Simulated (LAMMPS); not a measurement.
SiC at 2320 K and zero pressure, started from the melt and still disordered (liquid or disordered solid, not zinc blende) in every row, with several potentials, in cells of their own sizes.

The levels:
- MEAM SiC.meam: classical MD, pair style meam, file SiC.meam (LAMMPS)
- SiC.edip: classical MD, pair style edip/multi, file SiC.edip (LAMMPS)
- SiC.gw: classical MD, pair style gw, file SiC.gw (LAMMPS)
- SiC.vashishta: classical MD, pair style vashishta, file SiC.vashishta (LAMMPS); P. Vashishta, R. K. Kalia, A. Nakano, and J. P. Rino. J. Appl. Phys. 101, 103515 (2007).
- SiCGe.tersoff-Si(D)-C: classical MD, pair style tersoff, file SiCGe.tersoff (SiCGe.tersoff-Si(D)-C) (LAMMPS); Tersoff, Phys Rev B, 39, 5566 (1989)
- SiC_Erhart-Albe.tersoff: classical MD, pair style tersoff, file SiC_Erhart-Albe.tersoff (LAMMPS); Erhart and Albe, Phys Rev B, 71, 035211 (2005)

| potential | state | volume | first peak of g(r), C-Si | coordination number of C by Si | self-diffusion coefficient of C (not corrected for cell size) | viscosity | mean phonon frequency | rough cost (ms per atom and simulated ps) |
|---|---|---|---|---|---|---|---|---|
| SiC.edip | liquid | 13.92 ± 0.03 Å³/atom | 1.95 Å, height 3.6 | 2.41 (counted to 2.50 Å) | (2.6 ± 0.1) × 10^-5 cm²/s | 3.5 ± 0.2 mPa s | 15.7 THz | 3 to 10 |
| MEAM SiC.meam | slow or partial motion within 42 ps, no clear phase | 11.958 ± 0.004 Å³/atom | 2.04 Å, height 5.3 | 3.67 (counted to 2.58 Å) | - | - | 22.3 THz | 10 to 30 |
| SiC.gw | liquid | 11.35 ± 0.03 Å³/atom | 1.91 Å, height 6.2 | 3.78 (counted to 2.42 Å) | - | - | 17.1 THz | 3 to 10 |
| SiCGe.tersoff-Si(D)-C | slow or partial motion within 60 ps, no clear phase | 14.21 ± 0.01 Å³/atom | 1.86 Å, height 4.1 | 1.80 (counted to 2.38 Å) | - | - | 20.2 THz | 3 to 10 |
| SiC_Erhart-Albe.tersoff | slow or partial motion within 60 ps, no clear phase | 15.52 ± 0.03 Å³/atom | 1.88 Å, height 5.0 | 2.07 (counted to 2.42 Å) | - | - | 19.0 THz | 1 to 3 |
| SiC.vashishta | liquid | 13.65 ± 0.02 Å³/atom | 1.88 Å, height 5.6 | 3.53 (counted to 2.54 Å) | (4.4 ± 0.3) × 10^-5 cm²/s | 4.1 ± 0.5 mPa s | 12.9 THz | 10 to 30 |

Costs are rough: whole-run CPU time with set-up and analysis, from shared machines, in bands a factor of about three wide.

Caution: at ambient pressure real SiC sublimes or decomposes before or as it melts, so this liquid is the model's.

Caution (rows SiC.edip; SiC.vashishta): a run this short can hold a crystal over, or a liquid under, the potential's own melting point, which these runs don't give.

Caution (rows MEAM SiC.meam; SiCGe.tersoff-Si(D)-C; SiC_Erhart-Albe.tersoff): enthalpy drifts during the constant-pressure average: a transition or slow ageing; fluctuation values are void.

Caution (row SiC.gw): this liquid lies under the melting point of about 3090 K that SiC.gw gives, so it is undercooled.

States go by the mean squared displacement: a species diffuses where it passes 1.5 Å², still rises and gives D over 1e-6 cm²/s; a crystal has left its structure where atoms lie 0.35 Å off their sites on average or a cubic box changes its shape by 3 %, or the axial ratios of another lie 8 % off the starting cell's, which the potential's own relaxation can also do.

Errors of D are the spread over four groups of atoms in one short run; a floor of about 5 %, a picked value, is safer.

Uncertainties are statistical and leave out the potential's own error.
